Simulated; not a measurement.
Start of a relaxation of Sb2Te3 on Sb2Te3 (facing atoms over hollows or bridges):

```
CELL_PARAMETERS angstrom
      4.24141     0.00000     0.00000
     -2.12071     3.67317     0.00000
      0.00000     0.00000    35.90000
ATOMIC_POSITIONS crystal
  Te 0.33333 0.66667 0.25070
  Sb 0.66667 0.33333 0.29805
  Te 0.00000 0.00000 0.35376
  Sb 0.33333 0.66667 0.40947
  Te 0.66667 0.33333 0.45682
  Te 0.33333 0.66667 0.54318
  Sb 0.66667 0.33333 0.59053
  Te 0.00000 0.00000 0.64624
  Sb 0.33333 0.66667 0.70195
  Te 0.66667 0.33333 0.74930
```

Method: PBE+D3(BJ) (plane waves to 420 eV, PAW). No spin–orbit coupling. Its k-point mesh 9×9×1, Fermi–Dirac width 0.01 eV. A dipole correction is on.

Held fixed: the whole cell; free forces relaxed under 0.012 eV/Å.

### Question
What does it relax into, and how much energy is released?

### Answer
The energy falls by 0.014 eV, and the end has space group P-3m1, which the start had and the run cannot lower; the largest move of an atom within the cell is 0.088 Å (Sb9).

```
CELL_PARAMETERS angstrom
      4.24141     0.00000     0.00000
     -2.12071     3.67317     0.00000
      0.00000     0.00000    35.90000
ATOMIC_POSITIONS crystal
  Te 0.33333 0.66667 0.25270
  Sb 0.66667 0.33333 0.30051
  Te 0.00000 0.00000 0.35576
  Sb 0.33333 0.66667 0.41073
  Te 0.66667 0.33333 0.45887
  Te 0.33333 0.66667 0.54113
  Sb 0.66667 0.33333 0.58927
  Te 0.00000 0.00000 0.64424
  Sb 0.33333 0.66667 0.69949
  Te 0.66667 0.33333 0.74730
```
